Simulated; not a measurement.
Cell and atoms of amorphous Si24O47Cl2: The frame is taken from the quench, at a set temperature of 300 K (mean kinetic temperature of the stretch 354 K), run with the CHGNet potential and a short-range wall. Anions were pushed apart under 1.9 Å during the dynamics, to hinder bonds among them. The volume is set by the preparation, not predicted. It is a model cell: composition and starting density were chosen by hand, and all elements were melted together. The stretch lasted under a few ps.

```xyz
73
Lattice="10.4074 0.0000 0.0000 0.0000 10.4074 0.0000 0.0000 0.0000 10.4074" Properties=species:S:1:pos:R:3 pbc="T T T"
Si     2.5878     2.7065     8.3647
Si     5.3281     8.7550     5.4300
Si     8.8116     6.5269     4.0726
Si     9.1054     9.9088     7.5757
Si     4.0252     9.7081    10.0000
Si     2.2685     1.3032     0.4974
Si     0.2931     4.3900     7.1544
Si     6.2666     5.7103     5.6537
Si     3.6031     4.8789    10.1343
Si     0.1490     7.5348     6.0164
Si     0.4610     4.4574     2.9348
Si     1.9049     8.9146     1.3762
Si     6.2223     5.9572     8.7645
Si     8.1850     0.1099     2.4492
Si     8.9704     4.7561     9.6703
Si     7.4679     0.6278     5.1296
Si     0.9235     6.1396     0.3408
Si     2.4393     8.9061     4.5881
Si     3.2184     3.4723     2.4527
Si     7.9127     8.2951     1.8516
Si     6.8605     8.6792     9.4977
Si     3.3031    10.2865     7.1346
Si     5.9732     3.1600     3.9721
Si     8.4566     2.9295     1.8994
O     10.1439     5.6772     3.7690
O      1.8088     2.2920     9.6875
O      8.2156     1.3548     1.4296
O      5.5903     7.1872     5.4846
O      7.9448     9.4863     8.6733
O      1.8746     8.9690     3.0257
O      8.3416     0.3990     6.4746
O      7.0985     3.4207     2.7864
O      3.7374     0.8037     0.1431
O      4.8945     5.8023     9.7710
O      3.7915     3.6863     8.9880
O      5.6212     9.5270    10.0481
O      7.5499     7.7600     0.3104
O      6.5699     9.6599     4.9076
O      1.9986     4.0815     3.4939
O      9.5161     7.8502     4.7564
O      9.9566     8.6147     7.0717
O      9.2508     9.3217     1.9345
O      0.4217     6.0193     6.7248
O      6.5240     2.0300     5.0825
O      4.0546     8.7954     4.4483
O      6.8802     9.5062     2.2861
O      9.9099     6.0564     9.9542
O      0.7611     5.0004     1.4876
O      9.7007     3.9912     8.4210
O      1.0532     7.5799     1.0333
O      2.2258     5.7253     9.8427
O      3.1021     9.4784     8.6279
O      8.4219     0.8052     3.8698
O      8.6853     3.7020     0.5060
O      4.7551     9.6365     6.6930
O      1.6858     7.6510     5.3621
O      3.4326     8.7252     0.7299
O      3.7350     4.5034     1.3416
O      9.8411     3.1578     2.7923
O      5.5742     4.5155     4.7832
O      6.0672     5.2306     7.2451
O      3.3113     1.4508     7.5722
O      7.8343     5.8238     5.1727
O      1.7012     3.7674     7.4820
O      4.5164     2.8413     3.2479
O      7.9286     6.8851     2.7266
O      2.2852     9.9776     5.8691
O      7.5372     5.3512     9.3899
O      2.4182     2.2449     1.7826
O      6.2742     7.5603     8.4055
O      1.3710     0.0060     0.7403
Cl     9.7958     3.2440     5.6557
Cl    10.2686     0.7325     8.6602
```

Calculation: PBE, scalar-relativistic without spin-orbit coupling (plane waves to 420 eV, PAW). Sampling: the zone centre alone; Fermi-Dirac width 0.02 eV; no spin polarisation.

Problem. What static pressure (without the ions' kinetic part) does the frame have on this sampling and cutoff?

Solution. -3.6 kbar

Problem. Which atoms bear the largest forces, and how large is the r.m.s. force component?

Solution. Si13 (2.99 eV/Å along [-0.82, -0.02, -0.58]), O71 (2.61 eV/Å along [-0.25, -0.87, 0.43]), Si20 (2.60 eV/Å along [-0.02, -0.73, -0.68]), Si16 (2.56 eV/Å along [-0.87, 0.09, 0.49]), Si7 (2.55 eV/Å along [-0.88, 0.40, -0.24]), Si1 (2.46 eV/Å along [0.82, 0.53, -0.19]), Si19 (2.39 eV/Å along [-0.40, -0.25, 0.88]), Si21 (2.32 eV/Å along [-0.02, -0.98, -0.20]). The r.m.s. component is 0.81 eV/Å.
